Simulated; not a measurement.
Data:

```
BaSnO3
1.0
    4.14068     0.00000     0.00000
    0.00000     4.14068     0.00000
    0.00000     0.00000     4.14068
Ba Sn O
1 1 3
Direct
  0.50000   0.50000   0.50000
  0.00000   0.00000   0.00000
  0.00000   0.50000   0.00000
  0.50000   0.00000   0.00000
  0.00000   0.00000   0.50000
```

All values below come from PBEsol with spin-orbit coupling, rigid bands (plane waves, PAW). Condition of this run: hydrostatic pressure -2 GPa (the target of the relaxation). Geometry: cell and atoms relaxed with PBEsol, then loaded as said.

**Question.** Predict the hole conductivity mass (n e² τ/σ) at 300 K, by direction if it differs.

**Answer.** 1.94 mₑ.

**Question.** Predict the electron conductivity mass (n e² τ/σ) at 300 K, by direction if it differs.

**Answer.** 0.159 mₑ.

**Question.** And the band gap?

**Answer.** 0.69 eV at this level; semilocal functionals usually fall short of the measured gap.

Rigid bands, one relaxation time for all states, no polarons.
